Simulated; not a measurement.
We look at the energy change from cell B to cell A (N taken out). Reaction: cell B → cell A + 1/2 N2 (gas). Negative: the products are lower in energy.

Cell A: a periodic cell of TiN (rock salt, Fm-3m) with two planar defects parallel to (221) (the boundaries between two mirrored grains, as in cell B, the one at mid-cell short of one N atom), composition Ti36N35, 27.1 Å² in cross-section and 26.2 Å long, its in-plane vectors held at the host's; metallic (partly filled levels) with PBE; spin state with PBE: no moments, k-point mesh 7×3×1.
```yaml
crystal:
  lattice:
    - [3.00310, 0.00000, 0.00000]
    - [0.00000, 9.00886, 0.09001]
    - [0.00000, 0.26670, 26.18973]
  atoms:
    - { symbol: Ti, position: [0.00000, 0.01781, 0.02117] }
    - { symbol: Ti, position: [0.00000, 0.69730, 0.18108] }
    - { symbol: Ti, position: [0.00000, 0.24814, 0.23549] }
    - { symbol: Ti, position: [0.00000, 0.90586, 0.39908] }
    - { symbol: Ti, position: [0.00000, 0.46450, 0.45033] }
    - { symbol: N, position: [0.50000, 0.53125, 0.02011] }
    - { symbol: N, position: [0.50000, 0.09123, 0.07169] }
    - { symbol: N, position: [0.50000, 0.74801, 0.23527] }
    - { symbol: N, position: [0.50000, 0.30102, 0.28931] }
    - { symbol: N, position: [0.50000, 0.95545, 0.45681] }
    - { symbol: Ti, position: [0.50000, 0.86737, 0.10009] }
    - { symbol: Ti, position: [0.50000, 0.41983, 0.15350] }
    - { symbol: Ti, position: [0.50000, 0.63028, 0.37109] }
    - { symbol: Ti, position: [0.50000, 0.17354, 0.42455] }
    - { symbol: N, position: [0.00000, 0.81688, 0.04748] }
    - { symbol: N, position: [0.00000, 0.36692, 0.09945] }
    - { symbol: N, position: [0.00000, 0.57650, 0.31611] }
    - { symbol: N, position: [0.00000, 0.12698, 0.37004] }
    - { symbol: Ti, position: [0.50000, 0.31860, 0.05108] }
    - { symbol: Ti, position: [0.50000, 0.97271, 0.20871] }
    - { symbol: Ti, position: [0.50000, 0.52404, 0.26202] }
    - { symbol: Ti, position: [0.50000, 0.07569, 0.31583] }
    - { symbol: Ti, position: [0.50000, 0.73371, 0.47196] }
    - { symbol: N, position: [0.00000, 0.91974, 0.15510] }
    - { symbol: N, position: [0.00000, 0.47235, 0.20808] }
    - { symbol: N, position: [0.00000, 0.02427, 0.26239] }
    - { symbol: N, position: [0.00000, 0.68344, 0.42393] }
    - { symbol: N, position: [0.00000, 0.23251, 0.47229] }
    - { symbol: Ti, position: [0.00000, 0.60053, 0.07173] }
    - { symbol: Ti, position: [0.00000, 0.14073, 0.12634] }
    - { symbol: Ti, position: [0.00000, 0.80084, 0.28898] }
    - { symbol: Ti, position: [0.00000, 0.35210, 0.34356] }
    - { symbol: N, position: [0.50000, 0.64455, 0.12703] }
    - { symbol: N, position: [0.50000, 0.19562, 0.18133] }
    - { symbol: N, position: [0.50000, 0.85357, 0.34365] }
    - { symbol: N, position: [0.50000, 0.40598, 0.39700] }
    - { symbol: Ti, position: [0.50000, 0.29494, 0.52043] }
    - { symbol: Ti, position: [0.50000, 0.61297, 0.66974] }
    - { symbol: Ti, position: [0.50000, 0.05331, 0.72480] }
    - { symbol: Ti, position: [0.50000, 0.37826, 0.88698] }
    - { symbol: Ti, position: [0.50000, 0.82301, 0.93596] }
    - { symbol: N, position: [0.00000, 0.22689, 0.56846] }
    - { symbol: N, position: [0.00000, 0.55369, 0.72444] }
    - { symbol: N, position: [0.00000, 0.99474, 0.77889] }
    - { symbol: N, position: [0.00000, 0.32086, 0.93967] }
    - { symbol: Ti, position: [0.00000, 0.45686, 0.59016] }
    - { symbol: Ti, position: [0.00000, 0.89139, 0.64210] }
    - { symbol: Ti, position: [0.00000, 0.65369, 0.85990] }
    - { symbol: Ti, position: [0.00000, 0.10965, 0.91508] }
    - { symbol: N, position: [0.50000, 0.52357, 0.52055] }
    - { symbol: N, position: [0.50000, 0.94856, 0.58398] }
    - { symbol: N, position: [0.50000, 0.71517, 0.80532] }
    - { symbol: N, position: [0.50000, 0.15809, 0.85996] }
    - { symbol: Ti, position: [0.00000, 0.01644, 0.52047] }
    - { symbol: Ti, position: [0.00000, 0.33143, 0.69695] }
    - { symbol: Ti, position: [0.00000, 0.77500, 0.75177] }
    - { symbol: Ti, position: [0.00000, 0.21607, 0.80606] }
    - { symbol: Ti, position: [0.00000, 0.52021, 0.96586] }
    - { symbol: N, position: [0.50000, 0.39187, 0.64366] }
    - { symbol: N, position: [0.50000, 0.83328, 0.69747] }
    - { symbol: N, position: [0.50000, 0.27421, 0.75140] }
    - { symbol: N, position: [0.50000, 0.59822, 0.91503] }
    - { symbol: N, position: [0.50000, 0.02988, 0.96658] }
    - { symbol: Ti, position: [0.50000, 0.72861, 0.56876] }
    - { symbol: Ti, position: [0.50000, 0.16164, 0.61630] }
    - { symbol: Ti, position: [0.50000, 0.49413, 0.77843] }
    - { symbol: Ti, position: [0.50000, 0.93612, 0.83340] }
    - { symbol: N, position: [0.00000, 0.67228, 0.61684] }
    - { symbol: N, position: [0.00000, 0.10938, 0.67100] }
    - { symbol: N, position: [0.00000, 0.43620, 0.83164] }
    - { symbol: N, position: [0.00000, 0.87749, 0.88722] }
```

Cell B: a periodic cell of TiN (rock salt, Fm-3m) with two planar defects parallel to (221), composition Ti36N36, 27.1 Å² in cross-section and 26.7 Å long, its in-plane vectors held at the host's; metallic (partly filled levels) with PBE; spin state with PBE: run without spin, k-point mesh 7×3×1.
```
CELL_PARAMETERS angstrom
      3.00310     0.00000     0.00000
      0.00000     9.00931     0.00000
      0.00000     0.00000    26.71821
ATOMIC_POSITIONS crystal
  Ti 0.00000 0.01311 0.02061
  Ti 0.00000 0.69917 0.17673
  Ti 0.00000 0.25284 0.23010
  Ti 0.00000 0.91911 0.38866
  Ti 0.00000 0.47282 0.43725
  N  0.50000 0.52425 0.01981
  N  0.50000 0.08682 0.07030
  N  0.50000 0.75307 0.22983
  N  0.50000 0.30908 0.28328
  N  0.50000 0.97306 0.43985
  Ti 0.50000 0.86424 0.09726
  Ti 0.50000 0.42003 0.15025
  Ti 0.50000 0.64493 0.36321
  Ti 0.50000 0.18850 0.41780
  N  0.00000 0.80995 0.04475
  N  0.00000 0.36408 0.09685
  N  0.00000 0.58650 0.30918
  N  0.00000 0.14153 0.36293
  Ti 0.50000 0.31424 0.04889
  Ti 0.50000 0.97695 0.20390
  Ti 0.50000 0.53120 0.25670
  Ti 0.50000 0.08575 0.30992
  Ti 0.50000 0.77509 0.46643
  N  0.00000 0.92017 0.15123
  N  0.00000 0.47533 0.20344
  N  0.00000 0.03142 0.25677
  N  0.00000 0.69799 0.41691
  N  0.00000 0.26147 0.46761
  Ti 0.00000 0.59763 0.07054
  Ti 0.00000 0.13977 0.12341
  Ti 0.00000 0.80786 0.28247
  Ti 0.00000 0.36439 0.33657
  N  0.50000 0.64340 0.12406
  N  0.50000 0.19824 0.17735
  N  0.50000 0.86449 0.33502
  N  0.50000 0.42045 0.38960
  Ti 0.50000 0.28689 0.52061
  Ti 0.50000 0.60083 0.67673
  Ti 0.50000 0.04716 0.73010
  Ti 0.50000 0.38089 0.88866
  Ti 0.50000 0.82718 0.93725
  N  0.00000 0.77575 0.51981
  N  0.00000 0.21318 0.57030
  N  0.00000 0.54693 0.72983
  N  0.00000 0.99092 0.78328
  N  0.00000 0.32694 0.93985
  Ti 0.00000 0.43576 0.59726
  Ti 0.00000 0.87997 0.65025
  Ti 0.00000 0.65507 0.86321
  Ti 0.00000 0.11150 0.91780
  N  0.50000 0.49005 0.54475
  N  0.50000 0.93592 0.59685
  N  0.50000 0.71350 0.80918
  N  0.50000 0.15847 0.86293
  Ti 0.00000 0.98576 0.54889
  Ti 0.00000 0.32305 0.70390
  Ti 0.00000 0.76880 0.75670
  Ti 0.00000 0.21425 0.80992
  Ti 0.00000 0.52491 0.96643
  N  0.50000 0.37983 0.65123
  N  0.50000 0.82467 0.70344
  N  0.50000 0.26858 0.75677
  N  0.50000 0.60201 0.91691
  N  0.50000 0.03853 0.96761
  Ti 0.50000 0.70237 0.57054
  Ti 0.50000 0.16023 0.62341
  Ti 0.50000 0.49214 0.78247
  Ti 0.50000 0.93561 0.83657
  N  0.00000 0.65660 0.62406
  N  0.00000 0.10176 0.67735
  N  0.00000 0.43551 0.83502
  N  0.00000 0.87955 0.88960
```

Reference: an isolated N2 molecule (singlet) in a box of 11 × 11 × 13 Å.

All numbers come from an electronic-structure code, plane waves with PAW, the program's default PAW set, cutoff 420 eV, 500 eV for r2SCAN. The structures are at rest with PBE, within the held lattices; other levels are single points on them. Neutral cells; Fermi-Dirac smearing of at most 0.05 eV in the solids, energies taken to zero width. The lattices are those relaxed with PBE, so at other levels the solids can be strained, which adds to the spread. Larger cells are relaxed from a start prepared with the learned potential CHGNet, on a coarser mesh till forces fall under 0.03 eV/Å, which some starts already meet. A dispersion term (D3(BJ), or D4 for r2SCAN) was computed beside these levels and is taken off wherever the name lacks it. The PAW files were made for PBE and serve at the other functionals too. Space groups of crystals are read within 0.01 Å. Static lattices, no vibrational contributions. The structures are the rest points that the relaxations reached, not proven lowest. Values are for these cell sizes. Cell A has symmetry Pm within 0.02 Å and got no random move, so less symmetric positions, which may lie lower, weren't tried. Cell B has symmetry Pmn2₁ within 0.02 Å and got no random move, so less symmetric positions, which may lie lower, weren't tried.

**Question.** Predict the value from PBE.

**Answer.** 2.60 eV, for cell B → cell A + 1/2 N2 (gas).

**Question.** List the value at the remaining levels and say how far they part.

**Answer.** 
```csv
Level,value (eV),less PBE
r2SCAN,3.07,0.47
```

The levels shown span 0.47 eV, from PBE (2.60) to r2SCAN (3.07).
